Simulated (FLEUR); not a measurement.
# A self-consistent single point of Te2Pd (P-3m1, 3 atoms in the cell) with FLEUR

Method of the run: LDA (Perdew-Zunger), all-electron FLAPW (FLEUR), scalar-relativistic valence.

The input file:

Input of the input generator:

```
Te2Pd
&input film=f /
7.7790367522 0.0000004847 0.0000000000
-3.8895187959 6.7368432021 0.0000000000
0.0000000000 0.0000000000 10.0018233797
1.0
1.0 1.0 1.0

3
52 0.3333333333 0.6666666667 0.2610900000
52 0.6666666667 0.3333333333 0.7389100000
46 0.0000000000 0.0000000000 0.0000000000

&comp jspins=1 /
&exco xctyp='pz' /
&kpt div1=5 div2=5 div3=4 gamma=t /
&end /
```

```xml
<?xml version="1.0" encoding="UTF-8" standalone="no"?>
<fleurInput fleurInputVersion="0.39">
   <comment>
      Te2Pd                                                                                               
   </comment>
   <calculationSetup>
      <cutoffs Kmax="4.2" Gmax="12.6" GmaxXC="12.6" numbands="0"/>
      <scfLoop itmax="100" minDistance="0.00001" maxIterBroyd="40" imix="Anderson" alpha="0.05" precondParam="0.0" spinf="2.0"/>
      <coreElectrons ctail="T" frcor="F" kcrel="0" coretail_lmax="0"/>
      <xcFunctional name="pz" relativisticCorrections="F"/>
      <magnetism jspins="1"/>
      <soc l_soc="F" theta="0.0" phi="0.0" spav="F"/>
      <expertModes spex="0" secvar="F"/>
      <geometryOptimization l_f="T" forcealpha="1.0" forcemix="BFGS" epsdisp="0.00001" epsforce="0.00001"/>
      <ldaU l_linMix="F" mixParam="0.05" spinf="1.0"/>
   </calculationSetup>
   <cell>
      <bzIntegration valenceElectrons="48.0" mode="gauss" fermiSmearingEnergy="0.00734986">
         <kPointListSelection listName="default-1"/>
         <!-- k-points included here -->
         <xi:include xmlns:xi="http://www.w3.org/2001/XInclude" href="kpts.xml"> </xi:include>
      </bzIntegration>
      <!-- symmetry operations included here -->
      <xi:include xmlns:xi="http://www.w3.org/2001/XInclude" href="sym.xml"> </xi:include>
      <bulkLattice scale="1.0">
         <bravaisMatrix>
            <row-1>    7.7790367521999997     0.0000004847000000     0.0000000000000000</row-1>
            <row-2>   -3.8895187958999999     6.7368432021000002     0.0000000000000000</row-2>
            <row-3>    0.0000000000000000     0.0000000000000000    10.0018233796999994</row-3>
         </bravaisMatrix>
      </bulkLattice>
   </cell>
   <atomSpecies>
      <species name="Tellurium (Te)" element="Te" atomicNumber="52">
         <mtSphere radius="2.42" gridPoints="837" logIncrement="0.015"/>
         <atomicCutoffs lmax="10" lnonsphr="8"/>
         <electronConfig flipSpins="F">
            <coreConfig>(1s1/2) (2s1/2) (2p1/2) (2p3/2) (3s1/2) (3p1/2) (3p3/2) (4s1/2) (3d3/2) (3d5/2) (4p1/2) (4p3/2)</coreConfig>
            <valenceConfig>(5s1/2) (4d3/2) (4d5/2) (5p1/2) (5p3/2)</valenceConfig>
            <stateOccupation state="(5p1/2)" spinUp="0.6666666666667" spinDown="0.6666666666667"/>
            <stateOccupation state="(5p3/2)" spinUp="1.3333333333333" spinDown="1.3333333333333"/>
         </electronConfig>
         <energyParameters s="5" p="5" d="5" f="4"/>
         <lo type="SCLO" l="2" n="4" eDeriv="0"/>
      </species>
      <species name="Palladium (Pd)" element="Pd" atomicNumber="46">
         <mtSphere radius="2.42" gridPoints="837" logIncrement="0.015"/>
         <atomicCutoffs lmax="10" lnonsphr="8"/>
         <electronConfig flipSpins="F">
            <coreConfig>(1s1/2) (2s1/2) (2p1/2) (2p3/2) (3s1/2) (3p1/2) (3p3/2) (4s1/2) (3d3/2) (3d5/2)</coreConfig>
            <valenceConfig>(4p1/2) (4p3/2) (5s1/2) (4d3/2) (4d5/2)</valenceConfig>
            <stateOccupation state="(5s1/2)" spinUp="0.5" spinDown="0.5"/>
            <stateOccupation state="(4d3/2)" spinUp="1.8" spinDown="1.8"/>
            <stateOccupation state="(4d5/2)" spinUp="2.7" spinDown="2.7"/>
         </electronConfig>
         <energyParameters s="5" p="5" d="4" f="4"/>
         <lo type="SCLO" l="1" n="4" eDeriv="0"/>
      </species>
   </atomSpecies>
   <atomGroups>
      <atomGroup species="Tellurium (Te)">
         <relPos label="                   1">1.000/3.000 -1.000/3.000 .2610900000</relPos>
         <relPos label="                   2">-1.000/3.000 1.000/3.000 -.2610900000</relPos>
         <force calculate="T" relaxXYZ="TTT"/>
      </atomGroup>
      <atomGroup species="Palladium (Pd)">
         <relPos label="                   3">.0000000000 .0000000000 .0000000000</relPos>
         <force calculate="T" relaxXYZ="TTT"/>
      </atomGroup>
   </atomGroups>
   <output dos="F" band="F" slice="F">
      <checks vchk="F" cdinf="F"/>
      <bandDOS minEnergy="-.5*Htr" maxEnergy="0.5*Htr" sigma="0.015" storeEVData="T"/>
      <vacuumDOS vacdos="F" integ="F" star="F" nstars="0" locx1="0.0" locy1="0.0" locx2="0.0" locy2="0.0" nstm="0" tworkf="0.0"/>
      <unfoldingBand unfoldBand="F" supercellX="1" supercellY="1" supercellZ="1"/>
      <plotting iplot="0" polar="F">
         <plot TwoD="T" vec1="  1.0  0.0  0.0" vec2="  0.0  1.0  0.0" vec3="  0.0  0.0  1.0" zero="  0.0  0.0  0.0" file="plot"/>
      </plotting>
      <chargeDensitySlicing numkpt="0" minEigenval="0.0" maxEigenval="0.0" nnne="0" pallst="F"/>
      <specialOutput eonly="F"/>
      <magneticCircularDichroism mcd="F" energyLo="-10.0" energyUp="0.0"/>
   </output>
  <!-- We include the file relax.xml here to enable relaxations (see documentation) -->
  <xi:include xmlns:xi="http://www.w3.org/2001/XInclude" href="relax.xml"> <xi:fallback/> </xi:include>
</fleurInput>
```

Output (repeated stretches shortened):

```
      Welcome to FLEUR        (www.flapw.de)
      MaX-Release 8.1          (www.max-centre.eu)

 ========== k-point set info ==========
 Selected k-point list: default-1
 k-point list type: mesh
 5 x 5 x 4
 Number of k points: 17

 ------------Calculation Setup---------------------------
 Number of basis functions:          676
 Iteration:     1   Distance:       7.86780812 me/bohr^3
 Iteration:     2   Distance:       6.90811281 me/bohr^3
 Iteration:     3   Distance:       3.66755833 me/bohr^3
 Iteration:     4   Distance:       1.89860188 me/bohr^3
 Iteration:     5   Distance:       1.35709950 me/bohr^3
 Iteration:     6   Distance:       0.31935848 me/bohr^3
   [... 5 lines left out ...]
 Iteration:    12   Distance:       0.00629022 me/bohr^3
 Iteration:    13   Distance:       0.00048129 me/bohr^3
 Iteration:    14   Distance:       0.00003363 me/bohr^3
 Iteration:    15   Distance:       0.00003890 me/bohr^3
 Iteration:    16   Distance:       0.00000288 me/bohr^3
 Reset of history
 Run finished successfully
 Stop message:
   Structural relaxation: new displacements generated

[file out, last iteration]
             iter=     17
          p o t e n t i a l   g e n e r a t o r
[...]
          integral of pseudo charge density inside the slab=        0.000000   0.000000
     coulomb potential in the interstitial region:
          density-coulomb potential integrals
          total density-coulomb potenti   -30245.0739291783
          density-effective potential integrals for spin  1
          total density-effective poten   -3.0882147075E+04
          charge density-energy density integrals
          total charge density-energy d   -4.8038235072E+02
 Updated energy parameters for spin:           1
  Atom    1 5s branch from -5.56 to  0.60 htr. ; e_l = -0.1655
  Atom    1 5p branch from -3.73 to  1.32 htr. ; e_l =  0.1116
  Atom    1 5d branch from -1.05 to  2.58 htr. ; e_l =  0.3368
  Atom    1 4f branch from -9.99 to  1.68 htr. ; e_l =  0.4916
  Atom    1 4d branch from-20.11 to -1.05 htr. ; e_l(l -1.0700
  Atom    2 5s branch from -2.82 to  1.78 htr. ; e_l =  0.1485
  Atom    2 5p branch from -1.54 to  2.48 htr. ; e_l =  0.2849
  Atom    2 4d branch from-11.67 to  0.37 htr. ; e_l =  0.1676
  Atom    2 4f branch from -9.99 to  2.32 htr. ; e_l =  0.5824
  Atom    2 4p branch from-18.64 to -1.54 htr. ; e_l(l -1.5766
[...]
 fermi energy and band-weighting factors:
at   0.00000   0.00000   0.00000   k-weight:    0.010000
   37 eigenvalues :
   -1.572875   -1.572875   -1.570541   -1.073459   -1.073459   -1.073422   -1.073290   -1.072771
   -1.072771   -1.072198   -1.072198   -1.072180   -1.072180   -0.194043   -0.089739    0.078584
    0.113943    0.113943    0.171099    0.171099    0.206094    0.284361    0.284361    0.313089
    0.313089    0.348442    0.405243    0.460248    0.523273    0.523273    0.634717    0.647054
    0.647054    0.648729    0.648729    0.671418    0.676520
   [... 2 blocks of this kind left out ...]

[...]
FERMIE:
          first approx. to ef    (T=0)  :   0.293847 htr   (energy of the highest occ. eigenvalue)
          number of occ. states  (T=0)  :        407
   [... lines left out ...]
          total moment                 =     0.00000
 Direct bandgap for spin            1 :    1.2729133340844412E-002  Htr
   [... lines left out ...]
          0.00170068  electrons lost from core.
          total charge for spin  1=  150.000000
          interst. charge =       6.674895
          mt charge=             49.342800   44.639505
          total charge  =  150.000000
          zc=   150.000000     qfix=    1.000000
     t o t a l  e n e r g y
          sum of eigenvalues =            -11257.2464038575
          density-coulomb potential int   -30245.0739291783
          density-effective potential i   -30882.1470749412
          charge density-ex.-corr.energ     -480.3823507156
          el.-nucl. inter. diff. m.t.      16459.5087932139
          Madelung term for atom type:       -67.0934534396
          el.-nucl. inter. diff. m.t.       6101.0260138203
          Madelung term for atom type:       -19.3194600827
 ---->    total energy=                   -18624.9663647775 htr
 ---->    (input%tkb*entropy) TS=              0.0000000000 htr
 ---->    free energy=                    -18624.9663647775 htr
      extrapolation for T->0
 ---->    total electron energy=          -18624.9663647775 htr
 ***** TOTAL FORCES ON ATOMS *****
 TOTAL FORCE FOR ATOM TYPE=  1  X=  3.890   Y= -2.246   Z=  2.611
                       FX_TOT= 0.000000 FY_TOT= 0.000000 FZ_TOT=-0.009263
 TOTAL FORCE FOR ATOM TYPE=  2  X=  0.000   Y=  0.000   Z=  0.000
                       FX_TOT= 0.000000 FY_TOT= 0.000000 FZ_TOT= 0.000000
```

The run converged in 16 iterations. FLEUR gives forces in its relaxation mode, with a further iteration, so its stop message speaks of a relaxation.

The starting cell comes from a database of computed structures (which also holds hypothetical and non-ambient phases and stackings), without a prior relaxation at this level. Its lattice was rescaled by a random factor within 2.5 % of one. Spin-orbit coupling is off. Spin polarisation is off. Values depend on the basis (sphere radii, cutoffs, local orbitals), which need not be converged. The forces are rough at this Gmax of three times Kmax. With Gaussian smearing the program prints TS = 0 whatever the entropy, so the "free energy" in the log is the internal energy. The log's line on a gap gives a spacing of levels on this mesh, which the program prints for metals too.

Cost on one core of a shared machine: roughly 90 s.
